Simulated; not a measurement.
Starting structure for the (210) surface of rock-salt SnTe in its 1x1 cell (cut with top plane Sn + Te, bottom plane Sn + Te), outermost plane spacing 1.43 Å in the ideal cut.

```xyz
18
Lattice="6.4100 0.0000 0.0000 -3.2050 7.1666 0.0000 0.0000 0.0000 27.5000" Properties=species:S:1:pos:R:3 pbc="T T T"
Sn     0.0000     4.3000     8.0167
Te     3.2050     4.3000     8.0167
Sn     3.2050     1.4333     9.4500
Te     0.0000     1.4333     9.4500
Sn     3.2050     5.7333    10.8834
Te     0.0000     5.7333    10.8834
Sn     0.0000     2.8666    12.3167
Te     3.2050     2.8666    12.3167
Sn     3.2050     0.0000    13.7500
Te     0.0000     0.0000    13.7500
Sn     3.2050     4.3000    15.1833
Te     0.0000     4.3000    15.1833
Sn     0.0000     1.4333    16.6166
Te     3.2050     1.4333    16.6166
Sn     0.0000     5.7333    18.0500
Te     3.2050     5.7333    18.0500
Sn     3.2050     2.8666    19.4833
Te     0.0000     2.8666    19.4833
```

All values below come from PBE (plane waves to 420 eV, PAW).

Set-up: 18 atoms, Sn9Te9, 11.5 Å thick at the start; mesh 5x4x1; 0.025 eV smearing; dipole correction on; all atoms relaxed; held to the part of the start's symmetry that mesh and held atoms allow; no spin, no spin-orbit, no U.

Q: Which atoms move most when this structure relaxes, how far, and what energy is gained?

A: the energy falls by 0.69 eV. Moves over a fifth of the largest (Å, atoms counted from 1):

```csv
atom,Δx,Δy,Δz
Sn3,0.00,0.30,0.02
Sn15,0.00,-0.30,-0.02
Sn1,-0.01,-0.05,0.28
Sn17,0.01,0.05,-0.28
Sn7,0.00,-0.10,-0.13
Sn11,0.00,0.10,0.13
Sn5,0.00,-0.07,-0.07
Sn13,0.00,0.07,0.07
Te4,0.00,0.06,-0.04
Te16,0.00,-0.06,0.04
Te2,0.00,0.06,0.05
Te18,0.00,-0.06,-0.05
```

Path of the relaxation:

| step | E − E_final (eV) |
|---|---|
| 1 | 0.687 |
| 2 | 0.110 |
| 3 | 0.024 |
| 4 | 0.012 |
| 5 | 0.002 |
| 6 | 0.001 |
| 7 | 0.000 |
